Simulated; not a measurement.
Slab thickness and the (001) surface of tetragonal MoSi2: the same face, mesh and vacuum, all atoms relaxed in the 1x1 cell under the symmetry of the ideal cut; the real face may buckle or reconstruct.

Host crystal: tetragonal MoSi2, a metal or without a clear band gap (PBE).

Method: PBE (plane waves to 420 eV, PAW).

```csv
atoms,thickness (Å),γ (J/m²),"work function, top face (eV)",rough cost
6,6.3,…,…,around 30 core-seconds (rough)
9,10.3,2.32,4.46,roughly 2.4 core-minutes
12,14.2,2.32,4.46,about 90 core-seconds (a rough figure)
15,18.2,2.32,4.47,about 2.1 core-minutes (a rough figure)
21,26.0,2.32,4.46,around 4 core-minutes (rough)
27,33.9,2.32,4.46,around 7 core-minutes (rough)
```

### Question
Fill in the missing entries.

### Answer

- 6, γ (J/m²): 2.27
- 6, work function, top face (eV): 4.45

### Question
From which thickness on does the surface energy stay within 0.03 J/m² of the thickest slab's?

### Answer
from 9 atoms on.
